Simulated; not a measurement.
## Effect of x(Pd) = 0.5, 8 atoms, I-42d on CdTe

The reference is CdTe in the zinc blende structure (space group F-43m, No. 216; a = 6.558 Å).

The other end (x = 1) is PdTe in the zinc blende structure (space group F-43m, No. 216; a hypothetical phase, not in the database extracts checked): 26.96 Å³/atom, gap zero; this end may not be an ambient phase.

The change: Pd replaces 50.0 % of the Cd, ordered in a cell of 8 atoms (starting symmetry I-42d) and fully relaxed.

Calculations: r2SCAN, no SOC. Settings: 11×11×11 k-points, 0.05 eV Fermi–Dirac smearing, for the changed cell.

Volume per atom: 31.00 Å³ (base 35.25 Å³)
Band gap: zero (base 1.17 eV)
Deviation of the volume from the linear (Vegard-type) interpolation: -0.3 %
Mean first-shell distances: Cd–Te 2.847 Å (end compound 2.840 Å), Pd–Te 2.605 Å (end compound 2.597 Å)

Final structure:

```xyz
8
Lattice="-3.1449 3.1449 6.2690 3.1449 -3.1449 6.2690 3.1449 3.1449 -6.2690" Properties=species:S:1:pos:R:3 pbc="T T T"
Te     1.3634     1.5725     1.5672
Te     1.7816     1.5725     7.8362
Te     4.7174     1.3634    -1.5672
Te    -1.5725     1.7816     4.7017
Pd     0.0000     3.1449     3.1345
Cd     3.1449     0.0000     3.1345
Cd     0.0000     0.0000     6.2690
Pd     0.0000     0.0000     0.0000
```

Each cell is one ordered arrangement of few atoms, which overstates ordering effects compared with a random alloy. Spin-orbit coupling, missing from the scalar runs, can matter with Te. Stability against distortions was not tested. All final runs are without spin polarisation. CdPdTe2 has a high density of states at the Fermi level and may be magnetic at this level.
